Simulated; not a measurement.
## Response to strain in InP

Start from InP in the zinc blende structure (space group F-43m, No. 216).

```
InP
1.0
    0.00000     2.93922     2.93922
    2.93922     0.00000     2.93922
    2.93922     2.93922     0.00000
In P
1 1
Cartesian
  0.00000   0.00000   0.00000
  1.46961   1.46961   1.46961
```

Cartesian axes are those of the cell as printed.

Strains are applied to the cell and any free atomic positions relax; under biaxial strain the out-of-plane vector relaxes too.

Level of theory: PBEsol, PAW, 420 eV (spin-orbit coupling left out).

| biaxial strain, plane normal [001], relaxed out of plane (%) | band gap (eV) |
|---|---|
| 0 | 0.57 |
| 0.5 | ? |
| 1 | 0.46 |
| 1.5 | 0.40 |
| 2 | 0.35 |
| 2.5 | 0.30 |
| 3 | 0.24 |

Problem. Fit E_g = E₀ + Dε (ε in %) to the rows shown and predict the withheld row.

Solution. Least squares on the printed values gives E₀ = 0.57 eV, D = -109 meV per % of strain (largest residual 0.00 eV); this predicts 0.51 eV, and the run gives 0.51 eV, in agreement.

Gaps are read on the SCF mesh and a high-symmetry path. No phonon test of stability was made. The zero or small gap of InP under biaxial strain +2.50 %, plane normal [001], relaxed out of plane and InP under biaxial strain +3.00 %, plane normal [001], relaxed out of plane can change with the level of theory.
